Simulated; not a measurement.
Consider ZnSe in the zinc blende structure (space group F-43m, No. 216; a = 5.7330 Å). Axes: x, y, z lie along the cube axes.

Level of theory: DFT with PBE, PAW potentials and a 420 eV plane-wave cutoff, without spin-orbit coupling.

Base values:

```
Quantity                             Value
---------------------  -------------------
Valence-band top at Γ  0.00, 0.00, 0.00 eV
Pressure                         -0.01 GPa
```

Now apply this change: the cell is compressed by 4.05 % along z with no lateral relaxation, atoms relaxed at fixed cell.

**Question.** What does the calculation give for the valence-band top at Γ after the change?

**Answer.** The valence-band top at Γ (three highest levels, from the VBM) changes from 0.00, 0.00, 0.00 eV to 0.00, -0.14, -0.14 eV.

**Question.** What does the calculation give for the energy relative to the base after the change?

**Answer.** The energy grows by 9.9 meV/atom.

**Question.** What happens to the pressure?

**Answer.** The pressure (mean of the normal stresses, compression positive) rises by 2.54 GPa (-0.01 GPa → 2.53 GPa).

The levels and masses belong to the bands next to the band gap. The cells carry an imposed strain or load. Stability against distortions was not tested.
